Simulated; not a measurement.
A 32-atom cell of Al on the Sc site in Al3Sc (Pm-3m), charge 0, off equilibrium (a step of a relaxation). Calculation: PBE, PAW (plane waves to 420 eV). 5×5×5 Γ-centred k-points, no spin polarisation. The relaxation began from host sites. No random moves were made, so the site's symmetry is held.

```
32
Lattice="8.212 0.000 0.000 0.000 8.212 0.000 0.000 0.000 8.212" Properties=species:S:1:pos:R:3 pbc="T T T"
Al     0.000     0.000     0.000
Al     0.000     2.053     2.053
Al     2.053     0.000     2.053
Al     2.053     2.053     0.000
Sc     0.000     0.000     4.106
Al     0.000     2.053     6.159
Al     2.053     0.000     6.159
Al     2.053     2.053     4.106
Sc     0.000     4.106     0.000
Al     0.000     6.159     2.053
Al     2.053     4.106     2.053
Al     2.053     6.159     0.000
Sc     0.000     4.106     4.106
Al     0.000     6.159     6.159
Al     2.053     4.106     6.159
Al     2.053     6.159     4.106
Sc     4.106     0.000     0.000
Al     4.106     2.053     2.053
Al     6.159     0.000     2.053
Al     6.159     2.053     0.000
Sc     4.106     0.000     4.106
Al     4.106     2.053     6.159
Al     6.159     0.000     6.159
Al     6.159     2.053     4.106
Sc     4.106     4.106     0.000
Al     4.106     6.159     2.053
Al     6.159     4.106     2.053
Al     6.159     6.159     0.000
Sc     4.106     4.106     4.106
Al     4.106     6.159     6.159
Al     6.159     4.106     6.159
Al     6.159     6.159     4.106
```

### Question
Which atoms (counted from 1) feel the largest forces, and how much energy is released by the end of this relaxation?

### Answer

| atom | Fx | Fy | Fz | size (eV/Å) |
|---|---|---|---|---|
| Al2 | 0.00 | -0.15 | -0.15 | 0.21 |
| Al3 | -0.15 | 0.00 | -0.15 | 0.21 |
| Al4 | -0.15 | -0.15 | 0.00 | 0.21 |
| Al6 | 0.00 | -0.15 | 0.15 | 0.21 |
| Al7 | -0.15 | 0.00 | 0.15 | 0.21 |
| Al14 | 0.00 | 0.15 | 0.15 | 0.21 |
| Al12 | -0.15 | 0.15 | 0.00 | 0.21 |
| Al10 | 0.00 | 0.15 | -0.15 | 0.21 |
| Al28 | 0.15 | 0.15 | 0.00 | 0.21 |
| Al23 | 0.15 | 0.00 | 0.15 | 0.21 |
| Al19 | 0.15 | 0.00 | -0.15 | 0.21 |
| Al20 | 0.15 | -0.15 | 0.00 | 0.21 |
Relaxation lowers the energy by 0.048 eV.
